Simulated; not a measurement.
Unnamed-code run on BiTeBr (P3m1, 3 atoms in the cell): self-consistent single point.

Level of theory: PBEsol, default PAW files made with PBE (plane waves; the unnamed code).

```xyz
3
Lattice="4.2967 0.0000 0.0000 -2.1484 3.7211 0.0000 0.0000 0.0000 6.7873" Properties=species:S:1:pos:R:3 pbc="T T T"
Bi     0.0000     0.0000     0.0917
Te     0.0000     2.4807     1.7710
Br     2.1484     1.2403     4.9746
```

Reference input (self-consistent single point, DFT, PBEsol, plane waves, default PAW files made with PBE): basis.ecutwfc = 30.9 Ry; kpoints.mp_grid.grid = 7 7 4; hamiltonian.xc = pbesol; hamiltonian.pseudopotentials = {kind: paw} (the program's default PAW files); scf.occupations.method = fermi_dirac; scf.occupations.width = 0.0007 Ry. This run's input differs from it in these lines:

Unnamed-code input:
```diff
@@ -10,3 +10,3 @@
 basis:
-  ecutwfc: 30.9 Ry
+  ecutwfc: 14.0 Ry
 kpoints:
```

Log, with long lists cut:

```
SCF iter   1: F=—  HF=-21857.769946 eV  |F-HF|=—  |Δ(HF+E_count)|=         —  Δρ=5.93e-2  dr2=1.87e0  ethr=1.77e-3  ⟨swp⟩=7.3  Hψ=3144  notcnv=0
all-band conjugate gradients solve this SCF's bands
preconditioner: auto → Resta (q_TF=auto, 2.291 Å⁻¹)
SCF iter   2: F=—  HF=-21856.417202 eV  |F-HF|=—  |Δ(HF+E_count)|=    1.35e0  Δρ=2.51e-2  dr2=2.93e-1  ethr=1.77e-3  ⟨swp⟩=2.0  Hψ=1512  notcnv=0
   [... lines left out ...]
SCF iter   5: F=—  HF=-21856.239067 eV  |F-HF|=—  |Δ(HF+E_count)|=   1.42e-5  Δρ=1.20e-4  dr2=2.57e-5  ethr=2.03e-6  ⟨swp⟩=2.0  Hψ=972  notcnv=0
SCF iter   6: F=—  HF=-21856.239673 eV  |F-HF|=—  |Δ(HF+E_count)|=   6.06e-4  Δρ=4.46e-5  dr2=3.67e-6  ethr=6.78e-8  ⟨swp⟩=2.0  Hψ=891  notcnv=0
SCF iter   7: F=—  HF=-21856.239676 eV  |F-HF|=—  |Δ(HF+E_count)|=   3.00e-6  Δρ=1.10e-5  dr2=2.67e-7  ethr=9.65e-9  ⟨swp⟩=2.0  Hψ=846  notcnv=0
SCF iter   8: F=-21856.239677 eV  HF=-21856.239677 eV  |F-HF|=2.78e-8  |Δ(HF+E_count)|=   2.96e-7  Δρ=2.87e-6  dr2=1.57e-8  ethr=2.63e-10  ⟨swp⟩=5.8  Hψ=2483  notcnv=0
SCF 1 converged in 8 iterations: F = -21856.239677 eV  dr2 = 1.57e-8
Free energy (F): -21856.239677 eV
Internal energy: -21856.239677 eV  (E = F + TS)
E sigma→0 (E₀):  -21856.239677 eV
Fermi energy:    6.206093 eV
--- Forces (eV/Å), atoms counted from 1 ---
  atom   1  Bi    -0.00000000    -0.00000000    -0.01015380
  atom   2  Te    -0.00000000     0.00000000    -0.27937958
  atom   3  Br     0.00000000     0.00000000     0.28960308
--- Stress (GPa, compression-positive) ---
       -3.630736      -0.000000      -0.000000
       -0.000000      -3.630736       0.000000
       -0.000000       0.000000      -2.308212
  P = ⅓ Tr σ = -3.1899 GPa (-31.899 kbar)
  The stress holds the Pulay correction. Without it, at fixed plane waves, as pw.x and ABINIT print it: P = -190.1613 GPa
```

The run converged in 8 iterations. Against the reference run the free energy goes up by 8.38 eV/atom, the pressure goes from -0.42 to -3.19 GPa, the largest force goes from 0.515 to 0.290 eV/Å and the gap on the mesh goes from 1.196 to 1.393 eV.

The starting cell comes from a database of computed structures (which also holds hypothetical and non-ambient phases and stackings), without a prior relaxation at this level. Its lattice was rescaled by up to half a per cent. One atom was moved a little off its site on purpose. Spin-orbit coupling is off. The unnamed code's pressure includes its estimate of the finite-basis (Pulay) stress. Without the estimate this run gives -190.16 GPa. The cutoff lies below the one recommended for these files.
